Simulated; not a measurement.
## BAs: response to strain

Start from BAs in the zinc blende structure (space group F-43m, No. 216).

```yaml
crystal:
  lattice:
    - [0.00000, 2.38395, 2.38395]
    - [2.38395, 0.00000, 2.38395]
    - [2.38395, 2.38395, 0.00000]
  atoms:
    - { symbol: B, position: [0.00000, 0.00000, 0.00000] }
    - { symbol: As, position: [0.25000, 0.25000, 0.25000] }
```

Cartesian axes are those of the cell as printed.

Strains are applied to the cell and any free atomic positions relax.

The values are results of an electronic-structure code, PBEsol, PAW, cutoff 420 eV, spin-orbit coupling left out, not measurements.

Candidates:
(a) uniaxial strain ε_zz = +1.50 %
(b) uniaxial strain ε_zz = +1.00 %
(c) uniaxial strain ε_zz = +0.50 %
(d) uniaxial strain ε_zz = −3.00 %
(e) uniaxial strain ε_zz = +2.50 %

Notes on the quantities. energy relative to the base: free energy F.

Q: Order them by energy relative to the base, highest first.

A: (d) uniaxial strain ε_zz = −3.00 % (+11 meV/atom), (e) uniaxial strain ε_zz = +2.50 % (+7.2 meV/atom), (a) uniaxial strain ε_zz = +1.50 % (+2.6 meV/atom), (b) uniaxial strain ε_zz = +1.00 % (+1.2 meV/atom), (c) uniaxial strain ε_zz = +0.50 % (+0.3 meV/atom)…

No phonon test of stability was made.
